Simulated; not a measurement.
Start of a relaxation of Ru (hexagonal close-packed start, 16-atom cell) (held in this type by symmetry, stable or not):

```xyz
16
Lattice="0.0000 -4.6901 -4.2681 0.0000 4.6901 -4.2681 5.4157 0.0000 4.2681" Properties=species:S:1:pos:R:3 pbc="T T T"
Ru     1.3539    -0.7817    -3.2011
Ru     5.4157     1.5634     1.0670
Ru     5.4157    -3.1267     1.0670
Ru     4.0617    -0.7817     1.0670
Ru     2.7078     1.5634    -3.2011
Ru     2.7078    -3.1267    -3.2011
Ru     1.3539     3.9084    -3.2011
Ru     4.0617    -0.7817    -3.2011
Ru     2.7078    -1.5634    -1.0670
Ru     1.3539     0.7817    -1.0670
Ru     1.3539     0.7817    -5.3351
Ru     0.0000     3.1267    -5.3351
Ru     4.0617     0.7817    -1.0670
Ru     4.0617    -3.9084    -1.0670
Ru     2.7078     3.1267    -1.0670
Ru     0.0000    -1.5634    -5.3351
```

These are PBE (plane waves to 420 eV, PAW) values and carry that method's errors. Spin–orbit coupling is left out; the runs are not spin-polarised. Its k-point mesh 6×6×6, Fermi–Dirac width 0.05 eV.

Held fixed: nothing of the cell; free forces relaxed under 0.03 eV/Å.

Problem. What does it relax into, and how much energy is released?

Solution. The energy falls by 0.055 eV, and the end has space group P6_3/mmc, which the start had and the run cannot lower.

```xyz
16
Lattice="0.0000 -4.7155 -4.2924 0.0000 4.7155 -4.2924 5.4417 0.0000 4.2924" Properties=species:S:1:pos:R:3 pbc="T T T"
Ru     1.3604    -0.7857    -3.2193
Ru     5.4417     1.5720     1.0731
Ru     5.4417    -3.1435     1.0731
Ru     4.0813    -0.7857     1.0731
Ru     2.7209     1.5720    -3.2193
Ru     2.7209    -3.1435    -3.2193
Ru     1.3604     3.9297    -3.2193
Ru     4.0813    -0.7857    -3.2193
Ru     2.7209    -1.5720    -1.0731
Ru     1.3604     0.7857    -1.0731
Ru     1.3604     0.7857    -5.3655
Ru     0.0000     3.1435    -5.3655
Ru     4.0813     0.7857    -1.0731
Ru     4.0813    -3.9297    -1.0731
Ru     2.7209     3.1435    -1.0731
Ru     0.0000    -1.5720    -5.3655
```
